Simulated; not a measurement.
A computed series for SiO2: response to strain

Base system: SiO2 (space group P3_221, No. 154).

```xyz
9
Lattice="4.9490 0.0000 0.0000 -2.4745 4.2860 0.0000 0.0000 0.0000 5.4415" Properties=species:S:1:pos:R:3 pbc="T T T"
Si    -1.1641     2.0162     1.8138
Si     1.3104     2.2697     0.0000
Si     2.3282     0.0000     3.6277
O      0.2994     1.7682     1.1664
O      0.7934     3.6612     4.7940
O      3.2679     0.6248     2.4613
O      2.7739     2.5177     0.6474
O      1.3816     1.1435     4.2751
O     -1.0929     3.1425     2.9802
```

Cartesian axes are those of the cell as printed.

Strains are applied to the cell and any free atomic positions relax.

Method: PBEsol, PAW, cutoff 420 eV, spin-orbit coupling left out.

Notes on the quantities. pressure: mean of the normal stresses, compression positive.

```json
[
 {"case": "base", "electron mass": "0.50 mₑ (at Γ)", "smallest direct gap": "6.03 eV", "band gap": "5.72 eV", "pressure": "0.01 GPa"},
 {"case": "uniaxial strain ε_zz = +0.75 %", "electron mass": "0.50 mₑ (at Γ)", "smallest direct gap": "6.02 eV", "band gap": "5.70 eV", "pressure": "-0.25 GPa"},
 {"case": "uniaxial strain ε_zz = +1.50 %", "electron mass": "–", "smallest direct gap": "6.00 eV", "band gap": "5.69 eV", "pressure": "-0.51 GPa"},
 {"case": "uniaxial strain ε_zz = +2.25 %", "electron mass": "0.48 mₑ along z, 0.51 mₑ across (at Γ)", "smallest direct gap": "5.98 eV", "band gap": "5.67 eV", "pressure": "-0.75 GPa"},
 {"case": "uniaxial strain ε_zz = +3.00 %", "electron mass": "0.48 mₑ along z, 0.52 mₑ across (at Γ)", "smallest direct gap": "5.97 eV", "band gap": "5.65 eV", "pressure": "-0.96 GPa"}
]
```

Effective masses come from finite differences of ±0.01 Å⁻¹. No phonon test of stability was made.
